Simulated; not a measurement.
Unnamed-code run on a (001) slab of ZnS (cut from a parent of space group no. 186; 16 atoms in the cell): self-consistent single point.

Method of the run: LDA (PW92), PAW files made with PBE (plane waves; the unnamed code).

```
CELL_PARAMETERS angstrom
      3.84647     0.00000     0.00000
     -1.92324     3.33114     0.00000
      0.00000     0.00000    34.11810
ATOMIC_POSITIONS crystal
  Zn 0.33333 0.66667 0.32884
  Zn 0.66667 0.33333 0.69362
  Zn 0.33333 0.66667 0.60234
  Zn 0.66667 0.33333 0.23756
  Zn 0.00000 0.00000 0.51133
  Zn 0.00000 0.00000 0.14655
  Zn 0.66667 0.33333 0.42034
  Zn 0.33333 0.66667 0.78511
  S  0.00000 0.00000 0.21489
  S  0.00000 0.00000 0.57966
  S  0.66667 0.33333 0.48867
  S  0.33333 0.66667 0.85345
  S  0.33333 0.66667 0.67071
  S  0.66667 0.33333 0.30593
  S  0.66667 0.33333 0.76221
  S  0.33333 0.66667 0.39744
```

Reference input (self-consistent single point, DFT, PBE, plane waves, PAW files): basis.ecutwfc = 30.9 Ry; kpoints.mp_grid.grid = 7 7 1; hamiltonian.xc = pbe; hamiltonian.pseudopotentials = {kind: paw} (the program's default PAW files); scf.occupations.method = methfessel_paxton; scf.occupations.width = 0.0073 Ry. This run's input differs from it in these lines:

Unnamed-code input:
```diff
@@ -28,3 +28,3 @@
 hamiltonian:
-  xc: pbe
+  xc: lda
   pseudopotentials:
```

The program printed (abridged):

```
SCF iter   1: F=—  HF=-32938.368010 eV  |F-HF|=—  |Δ(HF+E_count)|=         —  Δρ=4.43e-2  dr2=1.02e2  ethr=3.10e-3  ⟨swp⟩=10.6  Hψ=3864  notcnv=0  defer=23
all-band conjugate gradients solve this SCF's bands
preconditioner: auto → LDOS
SCF iter   2: F=—  HF=-32948.821132 eV  |F-HF|=—  |Δ(HF+E_count)|=    1.05e1  S|Δr|=    0.00e0  Δρ=7.99e-2  dr2=7.56e2  ethr=3.10e-3  ⟨swp⟩=5.2  Hψ=1876  notcnv=0  defer=75  recentre
   [... lines left out ...]
SCF iter  19: F=—  HF=-32933.732871 eV  |F-HF|=—  |Δ(HF+E_count)|=   8.30e-7  S|Δr|=    0.00e0  Δρ=1.03e-5  dr2=1.35e-6  ethr=3.44e-9  ⟨swp⟩=2.0  Hψ=1069  notcnv=0  defer=66
SCF iter  20: F=—  HF=-32933.732871 eV  |F-HF|=—  |Δ(HF+E_count)|=   1.95e-7  S|Δr|=    0.00e0  Δρ=5.66e-6  dr2=2.07e-7  ethr=9.35e-10  ⟨swp⟩=2.0  Hψ=1072  notcnv=0  defer=66
SCF iter  21: F=-32933.732871 eV  HF=-32933.732871 eV  |F-HF|=3.15e-8  |Δ(HF+E_count)|=   4.23e-8  S|Δr|=    0.00e0  Δρ=2.38e-6  dr2=5.19e-8  ethr=6.94e-11  ⟨swp⟩=20.5  Hψ=4682  notcnv=0
SCF 1 converged in 21 iterations: F = -32933.732871 eV  dr2 = 5.19e-8
Stability not checked (fill_not_monotonic)
Free energy (F): -32933.732871 eV
Internal energy: -32933.728403 eV  (E = F + TS)
E sigma→0 (E₀):  -32933.731754 eV
Entropy (-TS):   -0.004468 eV (-0.279 meV/atom)
Fermi energy:    2.559382 eV
--- Forces (eV/Å), atoms counted from 1 ---
  atom   1  Zn     0.00000000    -0.00000000     0.05957736
  atom   2  Zn     0.00000000     0.00000000     0.10737107
  atom   3  Zn     0.00000000     0.00000000     0.07270862
  atom   4  Zn    -0.00000000    -0.00000000     0.08776256
   [... lines left out ...]
  atom  16  S      0.00000000    -0.00000000    -0.05132731
--- Stress (GPa, compression-positive) ---
       -4.766369       0.000000      -0.000000
        0.000000      -4.766369       0.000000
       -0.000000       0.000000      -3.261882
  P = ⅓ Tr σ = -4.2649 GPa (-42.649 kbar)
  The stress holds the Pulay correction. Without it, at fixed plane waves, as pw.x and ABINIT print it: P = -4.3043 GPa
```

The run converged in 21 iterations. Against the reference run the largest force goes from 0.681 to 0.830 eV/Å.

The starting cell comes from a database of computed structures (which also holds hypothetical and non-ambient phases and stackings), without a prior relaxation at this level. The slab is cut from that crystal, and its faces are unrelaxed. Its lattice was rescaled in the plane by a random factor within 2.5 % of one. Spin polarisation is off, though cut faces can carry moments; the slab shows no gap. The two faces of this cut differ, and no dipole correction was used.

Cost on one core of a shared machine: roughly 40 s.
